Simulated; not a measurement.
Start of a relaxation of Sc-slab on MoS2 (a run towards one local minimum of the spacing) (MoS2 trigonal-prismatic (1H); the planes next to the gap being S below and Sc above; layers strained to one cell):

```xyz
21
Lattice="5.4629 0.0000 0.0000 -2.7314 4.7310 0.0000 0.0000 0.0000 31.6700" Properties=species:S:1:pos:R:3 pbc="T T T"
S     -0.9105     4.7310     9.0000
S      1.8210     3.1540     9.0000
S     -0.9105     1.5770     9.0000
Mo     0.9105     1.5770    10.5600
Mo     0.9105     4.7310    10.5600
Mo    -1.8210     3.1540    10.5600
S     -0.9105     4.7310    12.1200
S      1.8210     3.1540    12.1200
S     -0.9105     1.5770    12.1200
Sc     1.8210     3.1540    15.0200
Sc     4.5524     1.5770    15.0200
Sc    -0.9105     4.7310    15.0200
Sc     2.7314     1.5770    17.5700
Sc     0.0000     0.0000    17.5700
Sc     0.0000     3.1540    17.5700
Sc     1.8210     3.1540    20.1200
Sc     4.5524     1.5770    20.1200
Sc    -0.9105     4.7310    20.1200
Sc     2.7314     1.5770    22.6700
Sc     0.0000     0.0000    22.6700
Sc     0.0000     3.1540    22.6700
```

Calculation: PBE+D3(BJ) (plane waves to 420 eV, PAW). Spin–orbit coupling is left out; the runs are not spin-polarised. Its k-point mesh 9×9×1, Fermi–Dirac width 0.05 eV. A dipole correction is on.

Held fixed: the whole cell; x and y of atoms 16, 17, 18, 19, 20, 21 are held; free forces relaxed under 0.012 eV/Å.

What does it relax into, and how much energy is released?

The energy falls by 0.355 eV, and the end has space group P3m1, which the start had and the run cannot lower; the largest move of an atom within the cell is 0.149 Å (S7).

```xyz
21
Lattice="5.4629 0.0000 0.0000 -2.7314 4.7310 0.0000 0.0000 0.0000 31.6700" Properties=species:S:1:pos:R:3 pbc="T T T"
S     -0.9105     4.7310     9.0995
S      1.8210     3.1540     9.0995
S     -0.9105     1.5770     9.0995
Mo     0.9105     1.5770    10.6636
Mo     0.9105     4.7310    10.6636
Mo    -1.8210     3.1540    10.6636
S     -0.9105     4.7310    12.2692
S      1.8210     3.1540    12.2692
S     -0.9105     1.5770    12.2692
Sc     1.8210     3.1540    14.8717
Sc     4.5524     1.5770    14.8717
Sc    -0.9105     4.7310    14.8717
Sc     2.7314     1.5770    17.4465
Sc     0.0000     0.0000    17.4465
Sc     0.0000     3.1540    17.4465
Sc     1.8210     3.1540    20.0632
Sc     4.5524     1.5770    20.0632
Sc    -0.9105     4.7310    20.0632
Sc     2.7314     1.5770    22.6463
Sc     0.0000     0.0000    22.6463
Sc     0.0000     3.1540    22.6463
```
